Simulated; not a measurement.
**SiC: W on a C site, symmetric start**

Consider a 24-atom supercell of SiC in the wurtzite structure (space group P6_3mc, No. 186; a = 3.0760 Å, c = 5.0478 Å) at its relaxed geometry.

It is then changed as follows: one C atom is replaced by W, atoms relaxed at fixed cell.

The values are results of PBEsol, PAW, 420 eV (without spin-orbit coupling), earlier PAW set, not measurements. Γ-centred 4×4×5 mesh, Fermi–Dirac width 0.01 eV.

The gap of the supercell falls by 1.93 eV (2.12 eV → 0.19 eV) and the total moment of the cell comes out as 0.0 μB. The energy gained by relaxation is 12.60 eV and the largest displacement of a host atom from its site in the perfect cell comes out as 0.50 Å.

Final structure:

```xyz
24
Lattice="4.6139 -2.6639 -5.0478 3.0760 5.3277 0.0000 1.5380 -2.6639 5.0478" Properties=species:S:1:pos:R:3 pbc="T T T"
Si     1.5528     0.8558    -0.0236
Si     6.3840    -1.4653     0.3181
Si     4.5925     0.9276    -0.0072
Si     3.1124     3.5051    -0.0244
Si     7.7357     0.9496    -0.0108
Si     3.1544    -1.8105    -0.0383
Si     4.5377    -0.5888    -2.7778
Si     4.5667    -0.8352     2.5353
Si     2.8403     1.6404     2.6214
Si     6.2462     1.8158    -2.4749
Si     6.1806     1.6978     2.5198
Si     1.6579    -1.1956     2.3131
W      5.3837    -2.2319    -1.4883
C      4.6034     1.0619    -1.9233
C      4.5464     0.9049     3.1514
C      7.7077     0.8387    -1.8758
C      3.1876    -1.7441    -1.9249
C      3.1599    -1.9061     3.1285
C      6.2015    -3.3757     0.4000
C      4.6336    -0.8276     0.6394
C      3.0387     1.7553     0.6591
C      7.9435    -0.7410     0.7528
C      6.1609     1.7484     0.6257
C      1.6060    -0.9796     0.4882
```

The magnetic state is the one reached from the starting moments; the real material's order can differ, and small cells can't hold many antiferromagnetic ones. The cell is small, so the values are those of an ordered compound at a high defect concentration; dilute-limit values will differ. The W atom started exactly on the C site and moved well off it in a cell without symmetry (P1); other off-centre minima may exist. With W present, leaving out spin-orbit coupling can change the band edges. Starting moments died away, wholly or in part, for W on a C site; another magnetic solution may exist. The defect cell is spin-polarised and ends with 0.0 μB.
